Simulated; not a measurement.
Surface dipole of Cl on the unreconstructed (0001) surface of hcp Ti against coverage, at the site 'hollow Ti-Ti-Ti', the lowest in the largest cell among the sites where it stayed whole and in place in three cells or more (slabs this thin don't tell apart sites within some 0.05 eV). Each cell holds one Cl; the change of the work function counts from the clean slab in the same cell, the adsorption energy from ½ Cl2(g) (no zero-point or thermal terms).

Level of theory: PBE (plane waves to 420 eV, PAW).

Slabs of 4 planes (6.8 Å), the lower half held, dipole-corrected, Fermi-Dirac smearing 0.1 eV, no spin-orbit coupling.

```
area an adsorbate A (Å²)  k-mesh  Δφ (eV)  E_ads (eV)  height (Å)  moment of the cell (μB)
------------------------  ------  -------  ----------  ----------  -----------------------
29.9                         6x6    -0.23       -3.57        1.79                  no spin
15.0                        6x12    -0.24       -3.33        1.75                  no spin
7.5                        12x12    -0.30       -2.89        1.72                  no spin
```

Question: Work out the dipole that each adsorbate adds along the outward normal, from the Helmholtz relation, and say how it changes with coverage.

Answer: A sheet of dipoles p at n = 1/A per area shifts the vacuum level, Δφ = −e n p/ε₀, so p = −ε₀ A Δφ/e with ε₀ = 0.005526 e/(V·Å) and 1 e·Å = 4.803 D. A = 29.9 Å²: p = 0.038 e·Å = 0.18 D. A = 15.0 Å²: p = 0.020 e·Å = 0.10 D. A = 7.5 Å²: p = 0.012 e·Å = 0.06 D. The dipole points out of the surface at the lowest coverage (positive end outward, lowering the work function) and keeps 33 % of that size in the densest layer.

Topping's model of dipoles that weaken each other is not fitted: it wants three cells n × n with a clear dipole that keeps its sign and shrinks with coverage.

Binding. From the thinnest to the densest layer E_ads moves by 0.68 eV: binding is weaker in the densest layer. The slabs are thin and the meshes differ from cell to cell, which leaves some hundredths of an eV open.
